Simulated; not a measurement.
Pressure series in Cu

Take Cu in the fcc (Cu type) structure (space group Fm-3m, No. 225; a = 3.629 Å) as the base.

Cell and atoms are relaxed at each pressure.

All numbers come from PBE, PAW, 420 eV (scalar-relativistic without spin-orbit coupling), earlier PAW set.

Notes on the quantities. enthalpy: H = E + PV relative to the base's energy.

| change | enthalpy | shortest interatomic distance |
|---|---|---|
| base | – | 2.566 Å |
| pressure −2 GPa | -0.15 eV/atom | 2.579 Å |
| pressure −1 GPa | -0.07 eV/atom | ? |
| pressure 0.9 GPa | +0.07 eV/atom | 2.561 Å |
| pressure 2.1 GPa | +0.16 eV/atom | 2.554 Å |
| pressure 4.5 GPa | +0.33 eV/atom | 2.541 Å |
| pressure 9 GPa | +0.65 eV/atom | 2.519 Å |
| pressure 15 GPa | +1.07 eV/atom | 2.494 Å |
| pressure 22.5 GPa | +1.57 eV/atom | 2.467 Å |
| pressure 30 GPa | +2.06 eV/atom | 2.443 Å |

**Question.** Some entries are withheld; estimate them.

**Answer.** 
- pressure −1 GPa, shortest interatomic distance: 2.572 Å

Load acts through the strain it causes; cell and atoms are relaxed under it. Whether these cells are dynamically stable was not tested. No other phases were tried under pressure. The final runs are not spin-polarised.
